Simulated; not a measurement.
Start from LaCuSeO (space group P4/nmm, No. 129; a = 4.016 Å, c = 8.637 Å). Axes: x, y, z lie along a, b, c of the conventional cell.

Modification: uniaxial strain ε_xx = −0.87 %, all other strain components held at zero, atoms relaxed at fixed cell.

Levels (PAW): PBEsol (420 eV, no SOC); r2SCAN (500 eV, spin-orbit coupling left out); HSE06 (420 eV, spin-orbit coupling left out).

One geometry, relaxed with PBEsol, under each level:

| level | band gap | lowest conduction level above the VBM at special points | pressure |
|---|---|---|---|
| PBEsol | 1.39 eV | Γ 1.39 eV; Z 1.43 eV; X 2.04 eV; Y 2.08 eV | 0.86 GPa |
| r2SCAN | (withheld) | (withheld) | (withheld) |
| HSE06 | 2.60 eV | Γ 2.60 eV; Z 2.68 eV; X 3.31 eV | – |

**Question.** Give the withheld r2SCAN results.

**Answer.** 
- r2SCAN, band gap: 1.78 eV
- r2SCAN, lowest conduction level above the VBM at special points: Γ 1.78 eV; Z 1.86 eV; X 2.48 eV; Y 2.51 eV
- r2SCAN, pressure: 4.77 GPa

Single points use the geometry relaxed with PBEsol. Their cutoffs differ, which shifts pressures a little. No phonon test of stability was made. No Hubbard U is applied. All final runs are without spin polarisation. Labels are those of the standard path for the cell's own space group.
